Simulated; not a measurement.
Band offsets of ZnS less AlP at a (10-10) junction, both in the wurtzite type (AlP and ZnS held in this type, which need not be the stable form) on the lattice of ZnS, plain interfaces, from a 4/4 superlattice relaxed at PBE. Every level ran on that geometry; hybrids on coarser meshes.

Methods: PBE (plane waves to 420 eV, PAW); HSE06 (plane waves to 420 eV, PAW). Geometries and values that name no level are of the first. Spin–orbit coupling is left out; PBE gaps are too small against experiment. Its k-point mesh 6×4×1, Fermi–Dirac width 0.01 eV. HSE06 ran on meshes of its own (5×3×3, 5×3×1); its edges and gaps are taken over the mesh and over extra points off it, mostly where PBE has its edges.

| level | valence offset (eV) | conduction offset (eV) | alignment |
|---|---|---|---|
| PBE | -0.63 | – | – |
| HSE06 edges, PBE line-up | ? | ? | ? |
| HSE06 | ? | ? | – |

**Question.** What belongs in the gaps?

**Answer.** 
- HSE06 edges, PBE line-up, valence offset (eV): -0.89
- HSE06 edges, PBE line-up, conduction offset (eV): -0.12
- HSE06 edges, PBE line-up, alignment: type II
- HSE06, valence offset (eV): -0.89
- HSE06, conduction offset (eV): -0.11

Against the last row, PBE's valence offset differs by +0.26 eV (PBE less that row).
